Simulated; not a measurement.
The parent structure is BAsO$_{4}$ (space group I-4, No. 82; a = 4.5107 Å, c = 6.7987 Å). Axes: x, y, z lie along a, b, c of the conventional cell.

Now apply this change: uniaxial strain ε_xx = +0.13 %, all other strain components held at zero, atoms relaxed at fixed cell.

Levels (PAW): PBEsol (420 eV, no spin-orbit coupling); r2SCAN (500 eV, spin-orbit coupling left out); HSE06 (420 eV, without spin-orbit coupling).

At the geometry relaxed with PBEsol, these levels gave the following band gaps, in shuffled order: (a) 4.59 eV, (b) 5.31 eV, (c) 6.65 eV.

Q: Match each gap to its level.

A: (a) PBEsol; (b) r2SCAN; (c) HSE06.

Single points use the geometry relaxed with PBEsol. HSE06 was sampled on its mesh, a few special points and the semilocal edge points, so its gap is an upper bound. No phonon test of stability was made.
